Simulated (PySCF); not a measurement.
PySCF 2.14.0, HF/def2-svp: In(H)2(Me)(NMe3) (CN(C)C.[CH3][InH2]), 20 atoms. The geometry is a generated start, not checked to be a minimum at this level.

| Item | Result |
|---|---|
| task | energy and gradient |
| basis | def2-svp |
| mol.max_memory | 7000 MB |
| mf.init_guess | minao (default) |
| mf.DIIS | CDIIS (default) |
| mf.diis_space | 8 (default) |
| mf.conv_tol | 1e-09 (default) |
| effective core potentials | those of the basis set, past Kr |
| basis functions (reference run) | 166 |

```xyz
20

In    -1.4087    -0.1204     1.0934
H     -0.9940    -1.4835     2.0440
H     -2.7107    -0.4628     0.0255
C     -1.1352     1.9459     1.8140
H     -1.6643     2.0898     2.7600
H     -1.5490     2.6559     1.0923
H     -0.0835     2.1951     1.9800
C      1.3312    -1.3605     0.0843
N      0.3663    -0.4391    -0.4916
C      1.0105     0.8233    -0.8138
C     -0.2233    -1.0165    -1.6872
H      2.1672    -1.5521    -0.5997
H      0.8294    -2.3013     0.3148
H      1.7136    -0.9423     1.0167
H      0.2573     1.5317    -1.1614
H      1.7760     0.6995    -1.5913
H      1.4795     1.2293     0.0836
H      0.5378    -1.2444    -2.4454
H     -0.7511    -1.9321    -1.4155
H     -0.9490    -0.3155    -2.1027
```

The reference run uses exact four-centre integrals. Each setting ran once; only counts and results are compared.

Settings tried, all else as in the reference:
- density fitting of J alone, exact K
- density fitting, auxbasis = autoaux
- density fitting, auxbasis = def2-universal-jfit
- density fitting

### Question
Which settings reproduce the reference to 1.0 meV/atom in energy, 10 meV/Å in forces (largest component)?

### Answer
Within it: density fitting; density fitting of J alone, exact K; density fitting, auxbasis = autoaux. Outside: density fitting, auxbasis = def2-universal-jfit.

```csv
setting,energy against the reference,difference in forces (largest component)
density fitting,+0.16 meV/atom,0.93 meV/Å
"density fitting of J alone, exact K",−0.27 meV/atom,1.5 meV/Å
"density fitting, auxbasis = autoaux",+0.48 meV/atom,2.7 meV/Å
"density fitting, auxbasis = def2-universal-jfit",+3500 meV/atom,5200 meV/Å
```

Total energies are compared; such shifts often cancel in part in energy differences. def2-universal-jfit is made for Coulomb alone and misses functions that exchange needs. Also tried and not ranked: density fitting, auxbasis = def2-universal-jkfit (same energy as a listed run); COSX exchange (sgx_fit, pjs) with fitted J, mf.with_df.grids_level_i = 1, mf.with_df.grids_level_f = 1 (gradient came out as NaN); COSX exchange (sgx_fit, pjs) with fitted J, mf.with_df.grids_level_i = 1, mf.with_df.grids_level_f = 2 (default) (gradient came out as NaN); COSX exchange (sgx_fit, pjs) with fitted J, mf.with_df.grids_level_i = 1, mf.with_df.grids_level_f = 3 (gradient came out as NaN); COSX exchange (sgx_fit, pjs) with fitted J, mf.with_df.grids_level_i = 1, mf.with_df.grids_level_f = 4 (gradient came out as NaN). The tolerance is a choice made for this comparison.
